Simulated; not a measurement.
# Si on the B site (Si_B) in zinc-blende BP

Calculation: PBE, PAW (plane waves to 420 eV). Cell: 64 sites, 2×2×2; final energies on a 2×2×2 shifted mesh. Site at the start: the B site. Finite-size correction: monopole term and site-potential alignment. Dielectric constants: PBE linear response of the host. Host gap at this level: 1.25 eV. Finite-size and sampling errors can reach tenths of an eV here. Levels are measured in PBE's own, too narrow, gap. Spin–orbit coupling is left out. Each state is the lowest found from its start.

Formation energies E_f are given with the Fermi level at the valence-band maximum. Chemical conditions: P-rich (Δμ(B) = -0.86 eV, Δμ(Si) = -0.45 eV, bounded by SiP2 (Pbam); only phases computed here count, gases as isolated molecules at 0 K). Reference phases: B: alpha boron, Si: silicon.

| charge | moment (μB) | largest move off a lattice site (Å) | image correction with alignment (eV) | E_f, P-rich (eV) |
|---|---|---|---|---|
| +1 | not spin-polarised | 0.20 | 0.36 | 0.98 |
| 0* | 1.0 | 0.21 | – | – |
| −1* | not spin-polarised | 0.23 | – | – |

* At this level the carrier isn't localised at the defect: at charge 0 electrons occupy the conduction band; at charge −1 electrons occupy the conduction band. Such a state is shallow or no state of the defect, and this cell gives it no level.

Only one start was run for each charge, so other sites and distortions weren't compared.

Flagged in the runs: a doubtful potential alignment.
